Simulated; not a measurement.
Subject: the energy of the reaction as written. Reaction: cell B + 4 Si (diamond) + 4 O2 (gas) → cell A. The sign is products less reactants.

Cell A: a periodic stack of composition Si29O14, 2.20 g/cm³, strained in plane, with a, b and their angle held at those of Si (diamond, Fd-3m); spin state with PBE: run without spin, k-point mesh 4×4×1.
```
CELL_PARAMETERS angstrom
      5.46999     0.00000    -0.00332
      0.00000     5.46999    -0.00331
     -1.38303     1.35199    26.22892
ATOMIC_POSITIONS crystal
  Si 0.03221 0.93159 0.00885
  Si 0.47507 0.55414 0.00915
  Si 0.26505 0.23197 0.05403
  Si 0.76758 0.73020 0.06450
  Si 0.52818 0.98298 0.11150
  Si 0.03145 0.45422 0.11125
  Si 0.29203 0.70613 0.16180
  Si 0.79422 0.20577 0.16508
  Si 0.05623 0.93787 0.21568
  Si 0.55661 0.44863 0.21530
  Si 0.32149 0.18041 0.26686
  Si 0.81801 0.68063 0.26830
  Si 0.58310 0.91969 0.32036
  Si 0.08314 0.41606 0.31892
  Si 0.34111 0.65495 0.37149
  Si 0.85184 0.15539 0.37197
  Si 0.11024 0.89123 0.42541
  Si 0.60939 0.39373 0.42214
  Si 0.38749 0.12812 0.47573
  Si 0.85875 0.63143 0.47595
  Si 0.63820 0.86651 0.53318
  Si 0.13505 0.36784 0.52272
  Si 0.33881 0.63312 0.57802
  Si 0.96152 0.07581 0.57843
  O  0.15506 0.84847 0.59935
  O  0.89183 0.25511 0.62507
  Si 0.66809 0.32706 0.66086
  O  0.43485 0.43014 0.62415
  O  0.72044 0.55719 0.69744
  O  0.62308 0.06573 0.69243
  Si 0.69338 0.81333 0.72714
  O  0.96477 0.83341 0.75550
  O  0.46788 0.79890 0.76534
  Si 0.20886 0.79182 0.79361
  O  0.18629 0.01688 0.83171
  O  0.21597 0.51869 0.82188
  Si 0.22047 0.27407 0.86007
  O  0.49136 0.23208 0.88981
  O  0.98530 0.32702 0.89475
  Si 0.73985 0.26649 0.92636
  O  0.65513 0.48172 0.96299
  O  0.82973 0.02515 0.96223
  O  0.24855 0.74806 0.98787
```

Cell B: a periodic stack of composition Si25O6, 2.30 g/cm³, strained in plane, with a, b and their angle held at those of Si (diamond, Fd-3m); spin state with PBE: run without spin, k-point mesh 4×4×1.
```xyz
31
Lattice="5.4700 0.0000 0.0000 0.0000 5.4700 -0.0001 -1.3675 1.3672 19.2806" Properties=species:S:1:pos:R:3 pbc="T T T"
Si    -1.0199     6.7118    19.2252
Si     1.0191     4.2280    19.2234
Si     1.3674     1.3687     1.4321
Si     4.1031     4.1000     1.0934
Si     2.8237     5.4498     2.6241
Si    -0.0886     2.7539     2.6309
Si     1.3685     4.1063     3.9517
Si     4.1014     1.3624     4.0361
Si     0.0320     5.4747     5.3648
Si     2.7027     2.7293     5.3537
Si     1.3650     1.3788     6.7485
Si     4.1051     4.0901     6.7028
Si     2.7469     5.4669     8.0681
Si    -0.0117     2.7370     8.1138
Si     1.3729     4.1339     9.4518
Si     4.0975     1.3346     9.4630
Si     0.0046     5.4703    10.8648
Si     2.7306     2.7332    10.7806
Si     1.3480     1.4556    12.1925
Si     4.1222     4.0133    12.1857
Si     2.7370     5.4693    13.3845
Si    -0.0017     2.7351    13.7232
Si     1.2429     4.4495    14.8719
Si     4.2291     1.0185    14.8739
O      0.0030     5.4709    15.4256
O      3.0602     1.4851    16.0039
Si     2.7347     2.7338    17.0486
O      2.4128     3.9795    15.9997
O      1.4859     3.0593    18.0933
O      3.9803     2.4119    18.0977
O      0.0018     5.4721    18.6716
```

Reference: Si (diamond, Fd-3m), 4 atoms in the cell, a perfect crystal on lattice vectors that match the other cells', k-point mesh 4×4×8 on the run's own vectors.

Reference: an isolated O2 molecule (triplet) in a box of 11 × 11 × 13 Å.

Plane-wave PAW calculations with the program, its default PAW set, cutoff 420 eV, 500 eV for r2SCAN. The structures are at rest with PBE, within the held lattices; other levels are single points on them. HSE06 runs on coarser k-point meshes, mended by the PBE difference between the two meshes. Neutral cells; Fermi-Dirac smearing of at most 0.05 eV in the solids, energies taken to zero width. The lattices are those relaxed with PBE or held as stated, so at other levels the solids can be strained, which adds to the spread. Larger cells are relaxed from a start prepared with the learned potential CHGNet, on a coarser mesh till forces fall under 0.03 eV/Å, which some starts already meet. A dispersion term (D3(BJ), or D4 for r2SCAN) was computed beside these levels and is taken off wherever the name lacks it. No zero-point or thermal terms. The structures are the rest points that the relaxations reached, not proven lowest. Values are for these cell sizes. Cell B has symmetry C2 and got no random move, so less symmetric positions, which may lie lower, weren't tried.

Predict the value from r2SCAN.

-36.60 eV, for cell B + 4 Si (diamond) + 4 O2 (gas) → cell A.

How does the value move with the functional?


```json
[
 {"Level": "PBE", "value (eV)": "-33.95", "less r2SCAN": "2.65"},
 {"Level": "HSE06", "value (eV)": "-35.78", "less r2SCAN": "0.82"}
]
```

The levels span 2.65 eV, from r2SCAN (-36.60) to PBE (-33.95).
